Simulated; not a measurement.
We look at the adsorption energy of H2O on slab B, per molecule. Reaction: 1/3 cell B + H2O (gas) → 1/3 cell A. A negative value means that the right-hand side lies lower.

Cell A: a slab of LiCl (rock salt, Fm-3m) cut along (100), 44 atoms, oblique cell of 7.28 × 10.30 Å (53.0 Å²), symmetry Cmm2, 10.4 Å thick under 16 Å of vacuum, in-plane vectors held at the crystal's; planes from bottom to top: Li4Cl4 × 4 | O4 | H8, its two faces unlike (dipole correction applied); added, foreign or displaced atoms, above the top plane: four times H2O bound through O to 1 Li at 2.12 Å; against B it holds 3 H2O more, on a cell with eight atoms a plane; spin state with PBE: run without spin, k-point mesh 4×3×1.
```xyz
44
Lattice="7.2817 0.0000 0.0000 -7.2817 7.2817 0.0000 0.0000 0.0000 26.4038" Properties=species:S:1:pos:R:3 pbc="T T T"
Cl    -1.8204     1.8204    10.6001
Cl     0.0000     0.0000     7.9653
Cl    -1.8204     1.8204    15.7613
Cl     0.0000     0.0000    13.1576
Li     0.0000     0.0000    10.5175
Li    -1.8204     1.8204     8.1592
Li     0.0000     0.0000    15.6698
Li    -1.8204     1.8204    13.2079
Cl    -5.4613     5.4613    10.6001
Cl    -3.6408     3.6408     7.9653
Cl    -5.4613     5.4613    15.7613
Cl    -3.6408     3.6408    13.1576
Li    -3.6408     3.6408    10.5175
Li    -5.4613     5.4613     8.1592
Li    -3.6408     3.6408    15.6698
Li    -5.4613     5.4613    13.2079
Cl     1.8204     1.8204    10.6001
Cl     3.6408     0.0000     7.9653
Cl     1.8204     1.8204    15.7613
Cl     3.6408     0.0000    13.1576
Li     3.6408     0.0000    10.5175
Li     1.8204     1.8204     8.1592
Li     3.6408     0.0000    15.6698
Li     1.8204     1.8204    13.2079
Cl    -1.8204     5.4613    10.6001
Cl     0.0000     3.6408     7.9653
Cl    -1.8204     5.4613    15.7613
Cl     0.0000     3.6408    13.1576
Li     0.0000     3.6408    10.5175
Li    -1.8204     5.4613     8.1592
Li     0.0000     3.6408    15.6698
Li    -1.8204     5.4613    13.2079
O      0.0000     0.0000    17.7874
H     -6.7187     6.7189    18.3372
H      6.7187     0.5627    18.3372
O     -3.6408     3.6408    17.7874
H     -3.0779     3.0781    18.3372
H      3.0779     4.2036    18.3372
O      3.6408     0.0000    17.7874
H     -3.0779     6.7189    18.3372
H      3.0779     0.5627    18.3372
O      0.0000     3.6408    17.7874
H      0.5629     3.0781    18.3372
H     -0.5629     4.2036    18.3372
```

Cell B: a slab of LiCl (rock salt, Fm-3m) cut along (100), 35 atoms, oblique cell of 7.28 × 10.30 Å (53.0 Å²), symmetry P2, 10.5 Å thick under 16 Å of vacuum, in-plane vectors held at the crystal's; planes from bottom to top: Li4Cl4 × 4 | O | H2, its two faces unlike (dipole correction applied); added, foreign or displaced atoms, above the top plane: H2O bound through O to 1 Li at 1.99 Å; spin state with PBE: run without spin, k-point mesh 4×3×1.
```
CELL_PARAMETERS angstrom
      7.28168     0.00000     0.00000
     -7.28168     7.28168     0.00000
      0.00000     0.00000    26.40378
ATOMIC_POSITIONS crystal
  Cl 0.00001 0.24934 0.40067
  Cl 0.00000 0.00000 0.30063
  Cl 0.99987 0.25208 0.59892
  Cl 0.00000 0.00000 0.49943
  Li 0.00000 0.00000 0.39795
  Li 0.99999 0.24961 0.30818
  Li 0.00000 0.00000 0.60065
  Li 0.00000 0.24750 0.50054
  Cl 0.99999 0.75066 0.40067
  Cl 0.00000 0.50000 0.30098
  Cl 0.00013 0.74792 0.59892
  Cl 0.00000 0.50000 0.49609
  Li 0.00000 0.50000 0.39733
  Li 0.00001 0.75039 0.30818
  Li 0.00000 0.50000 0.58779
  Li 0.00000 0.75250 0.50054
  Cl 0.49874 0.24937 0.40060
  Cl 0.50000 0.00000 0.30058
  Cl 0.51437 0.25722 0.59633
  Cl 0.50000 0.00000 0.49694
  Li 0.50000 0.00000 0.39650
  Li 0.49927 0.24964 0.30821
  Li 0.50000 0.00000 0.58782
  Li 0.49747 0.24874 0.50087
  Cl 0.50126 0.75063 0.40060
  Cl 0.50000 0.50000 0.30057
  Cl 0.48563 0.74278 0.59633
  Cl 0.50000 0.50000 0.49695
  Li 0.50000 0.50000 0.39648
  Li 0.50073 0.75036 0.30821
  Li 0.50000 0.50000 0.58784
  Li 0.50253 0.75126 0.50087
  O  0.00000 0.00000 0.67589
  H  0.99892 0.07549 0.69743
  H  0.00108 0.92451 0.69743
```

Reference: an isolated H2O molecule (singlet) in a box of 11 × 13 × 13 Å.

All numbers come from an electronic-structure code, plane waves with PAW, the program's default PAW set, cutoff 420 eV, 500 eV for r2SCAN. The structures are at rest with PBE, within the held lattices; other levels are single points on them. HSE06 runs on coarser k-point meshes, mended by the PBE difference between the two meshes. Neutral cells; Fermi-Dirac smearing of at most 0.05 eV in the solids, energies taken to zero width. The lattices are those relaxed with PBE, so at other levels the solids can be strained, which adds to the spread. Larger cells are relaxed from a start prepared with the learned potential CHGNet, on a coarser mesh till forces fall under 0.03 eV/Å, which some starts already meet. A dispersion term (D3(BJ), or D4 for r2SCAN) was computed beside these levels and is taken off wherever the name lacks it. No zero-point or thermal terms. Cells are local rest points, mostly with their start's symmetry. Values are for these cell sizes. Cell A has symmetry Cmm2 and got no random move, so less symmetric positions, which may lie lower, weren't tried. Cell B has symmetry P2 and got no random move, so less symmetric positions, which may lie lower, weren't tried.

Levels: PBE, PBE+D3(BJ), RPBE, r2SCAN, r2SCAN+D4, HSE06.

Task: Do the levels agree on the sign?

Result: too close to call: PBE (0.00), HSE06 (0.01); downhill: PBE+D3(BJ) (-0.17), r2SCAN (-0.12), r2SCAN+D4 (-0.18); uphill: RPBE (0.17) (values in eV; within 0.05 eV of zero counts as too close to call). The levels span 0.35 eV, from r2SCAN+D4 (-0.18) to RPBE (0.17). They disagree on the sign.
